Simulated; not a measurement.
## Smallest direct gap on the k points sampled of ScAlMgO₄ (R3m, No. 160, 7 atoms in the cell; start mp-1221961) at several levels of theory

No measured value is used here.

```csv
level (code),value (eV),cell (Å³/atom)
LDA,4.53,10.42
PBEsol,…,10.74
r²SCAN,5.14,10.75
dielectric-dependent PBEsol hybrid,6.91,10.74
HSE06,6.10,10.74
PBE0,6.83,10.74
r²SCAN0,…,10.74
```

Fill in the missing entries.


- PBEsol, value (eV): 4.30
- r²SCAN0, value (eV): 7.27

At several levels the smallest gap is indirect and slightly lower, among them LDA 4.48 eV, PBEsol 4.26 eV, r²SCAN 5.07 eV and HSE06 6.09 eV. Computed values are for a static lattice.  The dielectric-dependent PBEsol hybrid took an exact-exchange fraction of 0.270 (1/ε∞ as computed). Values are at the PBEsol cell; LDA at the level's own equilibrium cell; PBEsol at the level's own relaxed cell; r²SCAN at the level's own equilibrium cell. Cutoffs and k meshes differ between the levels. The program's density-functional and Hartree–Fock values are scalar-relativistic unless marked +SOC, with PAW data made under PBE.

A start named mp-… is a Materials Project structure, which need not be a measured phase. This cell puts Mg and Al in separate layers, whereas the real crystal mixes them on one site (R-3m).
